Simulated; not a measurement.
Consider CsSnI$_{3}$ in the cubic perovskite structure (space group Pm-3m, No. 221; a = 6.271 Å). Axes: x, y, z lie along the cube axes.

Calculations: PBE, PAW, 420 eV (spin-orbit coupling left out).

Now apply this change: uniaxial strain ε_yy = +2.74 %, all other strain components held at zero, atoms relaxed at fixed cell.

Task: Predict the stress tensor and what it implies for the stiffness.

Result: Stress of the strained cell less that of the base (GPa, compression positive):
```
  -0.14    0.00    0.00
   0.00   -0.86    0.00
   0.00    0.00   -0.14
```

Then −Δσ_ii/ε with ε = 0.0274 gives secant stiffness values (nonlinear terms included at this strain): C22 ≈ 32 GPa.

Stability against distortions was not tested. Many cubic perovskites are stable only at high temperature; tilts and polar distortions were not tested.
